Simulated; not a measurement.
Consider the following.

```
CELL_PARAMETERS angstrom
      0.00000     3.47356     3.47356
      3.47356     0.00000     3.47356
      3.47356     3.47356     0.00000
ATOMIC_POSITIONS crystal
  In 0.00000 0.00000 0.00000
  Bi 0.75000 0.75000 0.75000
```

No spin polarisation.

Level of theory: PBEsol, PAW, 420 eV (no spin-orbit coupling), earlier PAW set. Γ-centred 15×15×15 mesh, Fermi–Dirac width 0.1 eV.

Problem. Estimate the band gap.

Solution. Zero.

Problem. Predict the pressure.

Solution. -2.8 GPa.

Problem. Estimate the space group.

Solution. F-43m (No. 216).

Spin-orbit coupling, missing from the scalar runs, can matter with Bi. The cells carry an imposed strain or load. Stability against distortions was not tested. The cell was made from InBi in the zinc blende structure (space group F-43m, No. 216; a cell from a computed database, its experimental status unchecked) by this change: isotropic strain +3.35 %.
